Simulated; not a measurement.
What biaxial strain +1.67 %, plane normal [111], relaxed out of plane does to Li2S

Take Li2S in the anti-fluorite structure (space group Fm-3m, No. 225; a = 5.706 Å) as the base. Axes: x, y, z lie along the cube axes.

One thing is altered: tensile biaxial strain of 1.67 % in the plane normal to [111], as in epitaxy on a mismatched substrate; the out-of-plane cell vector and the atoms relax.

All numbers come from DFT with PBE, PAW potentials and a 420 eV plane-wave cutoff, spin-orbit coupling left out. k-mesh 10×10×10 (Γ-centred); smearing 0.05 eV (Fermi–Dirac).

| quantity | base | changed | shift |
|---|---|---|---|
| volume per atom | 15.48 Å³ | 15.89 Å³ | +0.41 Å³ |
| space group | Fm-3m (No. 225) | R-3m (No. 166) | – |
| shortest interatomic distance | 2.471 Å | 2.461 Å | -0.010 Å |
| energy relative to the base (free energy F) | 0 meV/atom | +2.5 meV/atom | +2.5 meV/atom |
| pressure (mean of the normal stresses, compression positive) | 0.00 GPa | -0.99 GPa | -0.99 GPa |
| band gap | 3.39 eV | 3.36 eV | -0.037 eV |
| gap character | – | indirect, Γ → F | – |
| smallest direct gap | 4.25 eV | 4.05 eV | -0.194 eV |
| electron mass | 0.64 mₑ along k, 0.34 mₑ across (at X) | 0.64 mₑ along k, 0.35 mₑ across (at X) | – |
| valence-band top at Γ (three highest levels, from the VBM) | 0.00, 0.00, 0.00 eV | 0.00, -0.07, -0.07 eV | – |
| out-of-plane strain | – | -0.71 % | – |
| ratio −ε⊥/ε∥ | – | 0.42 | – |
| mean in-plane stress (compression positive) | – | -1.5 GPa | – |

Effective masses come from finite differences of ±0.01 Å⁻¹. Along k means along the line from Γ to the band edge. Whether these cells are dynamically stable was not tested. k-point labels follow each cell's own Brillouin zone.
